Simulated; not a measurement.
Electronic density of states of amorphous carbon (C$_{96}$), density 1.89 g/cm³, on a 2×2×2 Γ-centred mesh with a Gaussian width of 0.1 eV; energies count from the Fermi level. Cell and mesh are small, so fine structure isn't converged. Calculation: PBE, scalar-relativistic without spin-orbit coupling (plane waves to 420 eV, PAW). Sampling: a 2×2×2 Γ-centred mesh; Fermi-Dirac width 0.01 eV; collinear spin, started from moments on atoms (at the end a net moment of 1.5 μB, with unpaired spins of both signs, a broken-symmetry state; no other order was tried). In the spin-polarised cell the level spacing at the Fermi energy can part levels of unlike spin. The levels at the Fermi energy are partly filled. A closed spacing in one fast-quenched cell at PBE doesn't show the material to be a metal.

Preparation: random packing, a CHGNet melt and quench, and a DFT relaxation. The hot cell started wider than the set density and was brought back towards it in steps. It is the lowest in DFT energy of 2 quenches. It is a model cell: composition and starting density were chosen by hand, and all elements were melted together. No dispersion term was used. A short ab initio anneal came between quench and relaxation. Its density started from a set value of 1.89 and ended at 1.89 g/cm³. The quench (nominally 410 K/ps over its main leg) was far faster than any real one, so the model tends to hold more defects than a real film. One small periodic cell is one sample of the glass; other quenches scatter about these values. The volume was held where the preparation left it and the shape relaxed, at a PBE pressure of 0.5 GPa. Stress components on the final sampling reach 0.7 GPa. On a 2×2×2 Γ-centred mesh force components of up to 0.33 eV/Å stay, since the relaxation ran on one k-point at (1/4, 1/4, 1/4).

(E - EF (eV), states/(eV atom)): (-12.00, 0.20); (-11.90, 0.18); (-11.80, 0.17); (-11.70, 0.16); (-11.60, 0.16); (-11.50, 0.18); (-11.40, 0.19); (-11.30, 0.17); (-11.20, 0.14); (-11.10, 0.16); (-11.00, 0.18); (-10.90, 0.18); (-10.80, 0.19); (-10.70, 0.18); (-10.60, 0.18); (-10.50, 0.17); (-10.40, 0.15); (-10.30, 0.17); (-10.20, 0.19); (-10.10, 0.17); (-10.00, 0.18); (-9.90, 0.19); (-9.80, 0.19); (-9.70, 0.20); (-9.60, 0.22); (-9.50, 0.20); (-9.40, 0.19); (-9.30, 0.19); (-9.20, 0.20); (-9.10, 0.22); (-9.00, 0.20); (-8.90, 0.20); (-8.80, 0.22); (-8.70, 0.25); (-8.60, 0.24); (-8.50, 0.25); (-8.40, 0.22); (-8.30, 0.18); (-8.20, 0.22); (-8.10, 0.25); (-8.00, 0.25); (-7.90, 0.24); (-7.80, 0.24); (-7.70, 0.29); (-7.60, 0.31); (-7.50, 0.27); (-7.40, 0.28); (-7.30, 0.28); (-7.20, 0.30); (-7.10, 0.30); (-7.00, 0.32); (-6.90, 0.38); (-6.80, 0.40); (-6.70, 0.38); (-6.60, 0.36); (-6.50, 0.34); (-6.40, 0.35); (-6.30, 0.35); (-6.20, 0.33); (-6.10, 0.36); (-6.00, 0.36); (-5.90, 0.30); (-5.80, 0.29); (-5.70, 0.33); (-5.60, 0.34); (-5.50, 0.38); (-5.40, 0.37); (-5.30, 0.35); (-5.20, 0.31); (-5.10, 0.29); (-5.00, 0.31); (-4.90, 0.34); (-4.80, 0.35); (-4.70, 0.33); (-4.60, 0.32); (-4.50, 0.31); (-4.40, 0.31); (-4.30, 0.32); (-4.20, 0.29); (-4.10, 0.27); (-4.00, 0.22); (-3.90, 0.22); (-3.80, 0.20); (-3.70, 0.19); (-3.60, 0.25); (-3.50, 0.27); (-3.40, 0.26); (-3.30, 0.21); (-3.20, 0.22); (-3.10, 0.21); (-3.00, 0.18); (-2.90, 0.19); (-2.80, 0.19); (-2.70, 0.20); (-2.60, 0.22); (-2.50, 0.27); (-2.40, 0.26); (-2.30, 0.23); (-2.20, 0.23); (-2.10, 0.22); (-2.00, 0.21); (-1.90, 0.18); (-1.80, 0.19); (-1.70, 0.23); (-1.60, 0.25); (-1.50, 0.24); (-1.40, 0.25); (-1.30, 0.24); (-1.20, 0.20); (-1.10, 0.16); (-1.00, 0.16); (-0.90, 0.16); (-0.80, 0.21); (-0.70, 0.21); (-0.60, 0.13); (-0.50, 0.09); (-0.40, 0.11); (-0.30, 0.13); (-0.20, 0.13); (-0.10, 0.14); (0.00, 0.12); (0.10, 0.12); (0.20, 0.10); (0.30, 0.06); (0.40, 0.06); (0.50, 0.10); (0.60, 0.16); (0.70, 0.18); (0.80, 0.17); (0.90, 0.19); (1.00, 0.20); (1.10, 0.17); (1.20, 0.13); (1.30, 0.12); (1.40, 0.17); (1.50, 0.15); (1.60, 0.14); (1.70, 0.16); (1.80, 0.15); (1.90, 0.14); (2.00, 0.15); (2.10, 0.18); (2.20, 0.16); (2.30, 0.16); (2.40, 0.18); (2.50, 0.20); (2.60, 0.21); (2.70, 0.20); (2.80, 0.18); (2.90, 0.18); (3.00, 0.22); (3.10, 0.21); (3.20, 0.20); (3.30, 0.18); (3.40, 0.16); (3.50, 0.16); (3.60, 0.16); (3.70, 0.15); (3.80, 0.14); (3.90, 0.13); (4.00, 0.15)
